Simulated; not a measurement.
## By hand: energy of the reaction between neutral defects in C (diamond, Fd-3m)

This concerns the energy of the reaction between neutral defects in C (diamond, Fd-3m). Reaction: 4/3 cell C → cell A + 1/3 cell B. The sign is products less reactants.

A: a supercell of 216 sites of C (diamond, Fd-3m) with N on a C site (3 C at 1.48 Å); an odd number of electrons; spin state with PBE: parallel moments, net moment 1.0 μB a cell.

B: a supercell of 216 sites of C (diamond, Fd-3m) with N on a C site (4 Si at 1.66 Å); three times Si on a C site (1 N at 1.66 Å and 3 C at 1.73–1.75 Å) and more; the closest two of these centres are 1.7 Å apart, the farthest 2.7 Å; an odd number of electrons; spin state with PBE: no moments, so the odd electron is split evenly between the two spins. An isolated neutral centre of this kind would have an unpaired spin, so this cell's energy may be too high, and the reaction energy with it.

C: a supercell of 216 sites of C (diamond, Fd-3m) with N on a C site (2 C at 1.44 Å and 1 Si at 1.66 Å); Si on a C site (1 N at 1.66 Å and 3 C at 1.74 Å); the closest two of these centres are 1.7 Å apart; an odd number of electrons; spin state with PBE: parallel moments, net moment 1.0 μB a cell.

The program with PAW potentials; structures come from PBE relaxations, nuclei static, no net charge. The program runs with its default PAW set. Other levels take these structures. The lattices are those relaxed with PBE, so at other levels the solids can be strained. Larger cells are relaxed from a start prepared with the learned potential CHGNet, on a coarser mesh till forces fall under 0.03 eV/Å, which some starts already meet. A dispersion term (D3(BJ), or D4 for r2SCAN) was computed beside these levels and is taken off wherever the name lacks it. The PAW files were made for PBE and serve at the other functionals too. Space groups of crystals are read within 0.01 Å. No search over spin orders was made beyond those shown.

Total energies of the cells in eV, at zero smearing width. They compare only within one column; the weights balance every element.

```tsv
cell	atoms	weight	r2SCAN
A: C:N_C	216	+1	-54465.28506
B: C:N_C + 4 Si_C	216	+1/3	-56002.85541
C: C:N_C + Si_C	216	−4/3	-54849.97994
```

r2SCAN: (-54465.28506) + 1/3 × (-56002.85541) − 4/3 × (-54849.97994) = 0.403 eV.

What follows from the r2SCAN value: Per mole of the reaction as written, 0.403 eV × 96.485 = 38.9 kJ.
